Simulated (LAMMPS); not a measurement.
Melts of Al (fcc) cooled to 300 K at several rates.

Model: classical MD, pair style meam, file AlSiMgCuFe.meam; code LAMMPS.

```tsv
cooling rate (K/s)	energy above the crystal	state	density	coordination number	rough cost
3e+12	-0.014 eV/atom	glass	2.42 g/cm³ (one sample)	9.5 (counted to 3.46 Å)	26 core-minutes
1e+13	0.012 eV/atom	glass	2.41 g/cm³ (one sample)	9.3 (counted to 3.42 Å)	13 core-minutes
1e+14	0.034 eV/atom	glass	2.43 g/cm³ (one sample)	9.4 (counted to 3.42 Å)	2.8 core-minutes
```

Energies compare the relaxed glass with the relaxed fcc crystal. The negative value at 3e+12 K/s is a failure of this potential: it puts a glass below fcc, which is the stable phase of real aluminium. Its glasses are thus no guide to real amorphous aluminium.

Costs are rough and include melting and analysis.
